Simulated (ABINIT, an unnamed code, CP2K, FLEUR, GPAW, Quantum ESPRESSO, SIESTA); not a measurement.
# One structure in several programs: HfN (P1, 2 atoms in the cell)

Self-consistent single point, at a second geometry (atoms moved at random). First geometry:

```
HfN
1.0
    0.00000     2.26000     2.26000
    2.26000     0.00000     2.26000
    2.26000     2.26000     0.00000
Hf N
1 1
Direct
  0.00000   0.00000   0.00000
  0.50000   0.50000   0.50000
```

Second geometry:
```
CELL_PARAMETERS angstrom
      0.00000     2.26000     2.26000
      2.26000     0.00000     2.26000
      2.26000     2.26000     0.00000
ATOMIC_POSITIONS crystal
  Hf 0.01314 0.98246 0.00165
  N  0.48686 0.51754 0.49835
```

Shared settings, as the unnamed code writes them: kpoints.mp_grid.grid = 10 10 10; scf.occupations.method = gaussian; scf.occupations.width = 0.272 eV. Potentials and cutoffs stand in the table.

| code | model | ΔF from the first geometry (meV/atom) | pressure (GPa) | largest force (eV/Å) | cutoff |
|---|---|---|---|---|---|
| Quantum ESPRESSO | PBE, SSSP 1.1.2 efficiency (PBE) pseudopotentials | 28.8 | 5.64 | 1.149 | 60 Ry |
| CP2K | PBE, GPW, DZVP-MOLOPT-SR-GTH basis, GTH-PBE potentials (GTH_POTENTIALS) | 29.1 | 0.67 | 1.161 | grid 500 Ry |
| SIESTA | GGA PBE, numerical atomic orbitals DZP, PseudoDojo PBE standard norm-conserving potentials (rewritten from UPF to PSML) | 31.7 | 8.27 | 1.258 | grid 400 Ry |
| ABINIT | PBE, norm-conserving pseudopotentials (PseudoDojo nc-sr-05 PBE standard) | 28.8 | 5.82 | 1.150 | 42 Ha |
| GPAW | PBE, GPAW PAW datasets PBE (gpaw-data 1.0.1) | 30.5 | – | 1.218 | 950 eV |
| FLEUR | PBE, all-electron FLAPW (FLEUR), scalar-relativistic valence | – | – | 1.163 | Kmax 4.2 1/bohr |
| unnamed code | PBE, default PAW files | 29.1 | 5.96 | 1.159 | 420 eV |

A dash marks a value that a program does not give, or that is left out as unsure.

On the unnamed code's run: spin-orbit coupling is off.

The spread over the programs that give each value: ΔF from the first geometry within 2.9 meV/atom; pressure within 7.60 GPa; largest force within 0.109 eV/Å.

CP2K and SIESTA use small atom-centred bases, whose incompleteness enters pressures, forces and empty levels differently from a plane-wave cutoff. FLEUR treats all electrons, but the usual bases taken here (sphere radii, linearisation, local orbitals, empty states) were not tested for convergence, so the values are no reference for the others. The unnamed code's pressure is given at a fixed set of plane waves, as the other plane-wave codes print theirs; with its correction for the finite basis it is 6.46 GPa (the shift of 0.49 GPa shows how far the cutoff is from converged). The pressure of GPAW is left out: its cutoff lies under the one at which its stress was checked. In the pressure, CP2K (by 5.16) and SIESTA (by 2.45) lie more than 1 GPa from the median of the plane-wave programs. In the force vectors, SIESTA (by 0.104) lies more than 0.08 eV/Å from the median of the plane-wave programs.

The starting cell has typed, rounded lattice constants, without a prior relaxation at this level. For this run, on top of that: atoms moved at random.

Keys are those of the unnamed code.
